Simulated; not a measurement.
Rock-salt LuN, treated with PBE-D4 (PAW).

Run with plane-wave cutoff 520 eV, scalar-relativistic PAW data made under PBE.

Computed at the level's own relaxed cell.

**Question.** What does this level give for the equilibrium volume per atom and lattice constant a?

**Answer.** 
- equilibrium volume per atom = 13.19 Å³/atom
- lattice constant a = 4.725 Å

Spin–orbit coupling is not included.

The computed numbers hold no vibrational or temperature effects.

The result took roughly 2.5 core-minutes.
